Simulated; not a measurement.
Li2S: response to strain

Base system: Li$_{2}$S in the anti-fluorite structure (space group Fm-3m, No. 225).

```
Li2S
1.0
    0.00000     2.82746     2.82746
    2.82746     0.00000     2.82746
    2.82746     2.82746     0.00000
Li S
2 1
Direct
  0.25000   0.25000   0.25000
  0.75000   0.75000   0.75000
  0.00000   0.00000   0.00000
```

Cartesian axes are those of the cell as printed.

Strains are applied to the cell and any free atomic positions relax; under biaxial strain the out-of-plane vector relaxes too.

Computed with PBEsol (plane waves to 420 eV, PAW, without spin-orbit coupling).

```tsv
biaxial strain, plane normal [001], relaxed out of plane (%)	band gap (eV)
-3	3.04
-2.5	3.07
-2	3.10
-1.5	?
-1	3.15
-0.5	3.18
0	3.20
```

Question: Fit E_g = E₀ + Dε (ε in %) to the rows shown and predict the withheld row.

Answer: Least squares on the printed values gives E₀ = 3.20 eV, D = 53.6 meV per % of strain (largest residual 0.00 eV); this predicts 3.12 eV, and the run gives 3.13 eV, in agreement.

Stability against distortions was not tested.

The program is an electronic-structure code.
